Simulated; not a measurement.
The starting structures come from a database of crystals and need not be the phases stable at ambient conditions.

 Where the default PAW files enter, the runs use the earlier of the program's two default sets.

Given:

```yaml
crystal:
  lattice:
    - [4.61119, 0.00000, 0.00000]
    - [2.30559, 3.99341, 0.00000]
    - [2.30560, 1.33114, 7.50661]
  atoms:
    - { symbol: Mg, position: [0.50082, 0.50082, 0.49754] }
    - { symbol: Cd, position: [0.99949, 0.99949, 0.00152] }
    - { symbol: Te, position: [0.87338, 0.87338, 0.37985] }
    - { symbol: Te, position: [0.37629, 0.37629, 0.87113] }
```

Space group of this cell: R3m. The cell is taken as given; by PBEsol its mean pressure is -0.9 GPa.

Level of theory: PBEsol (plane waves, PAW).

The current runs along the normal of the first two printed vectors; no spin-orbit coupling. Scaled by the factor s: all lengths (ions clamped). Meshes 8×8×8 and 12×12 across the current in all rows.

| s | mean pressure (GPa) | band gap (eV) |
|---|---|---|
| 0.98 | 1.5 | 1.40 |
| 1.00 | -0.9 | 1.20 |
| 1.02 | -2.7 | ? |

Task: Take the slope of the band gap against ln s from the two given rows, extrapolate to s = 1.02, and say what the run there gives.

Result: Slope = (1.40 − 1.20) / ln 0.98 = -9.90 eV. The line gives 1.20 + (-9.90) × ln 1.02 = 1.00 eV. The run gives 1.02 eV, which agrees with the line within the rounding of the printed gaps.
